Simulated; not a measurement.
## Carrier properties of ZrO₂ (Fm-3m)

Consider the following.

```
ZrO2
1.0
    0.00000     2.55791     2.55791
    2.55791     0.00000     2.55791
    2.55791     2.55791     0.00000
Zr O
1 2
Direct
  0.00000   0.00000   0.00000
  0.25000   0.25000   0.25000
  0.75000   0.75000   0.75000
```

All values below come from PBE, rigid bands (plane waves, PAW, scalar-relativistic). Condition of this run: functional PBE, cell relaxed with it. Geometry: cell and atoms relaxed with PBE.

* **band gap**: 3.32 eV
* **electron conductivity mass (300 K, dilute)**: 1.00 mₑ
* **hole conductivity mass (300 K, dilute)**: 0.74 mₑ
* **effective density of states N_c (300 K)**: 5.5e19 cm⁻³
* **effective density of states N_v (300 K)**: 1.3e20 cm⁻³
* **density-of-states mass, electrons**: 1.69 mₑ
* **density-of-states mass, holes**: 2.9 mₑ
* **Seebeck coefficient, n-type 1e19 cm⁻³, 300 K**: -361 μV/K
* **best n-type power factor at 300 K for τ = 10 fs (best axis; densities from 1e16 to 1e21 cm⁻³ tried, whether or not they can be reached)**: 8.4 μW/(cm·K²) at 1e20 cm⁻³
* **Seebeck coefficient, p-type 1e19 cm⁻³, 300 K**: 435 μV/K
* **best p-type power factor at 300 K for τ = 10 fs (best axis; densities from 1e16 to 1e21 cm⁻³ tried, whether or not they can be reached)**: 28 μW/(cm·K²) at 3e20 cm⁻³

Rigid bands; masses and Seebeck coefficients take one relaxation time τ for all states and one kind of carrier; polarons and phonon drag are left out. Spin-orbit coupling is left out; where it splits the top of the valence band, N_v and the p-type Seebeck coefficient come out somewhat high without it.

ZrO2 (Fm-3m) is not the form stable at room temperature and pressure; it is a metastable, high-pressure, high- or low-temperature or hypothetical form.
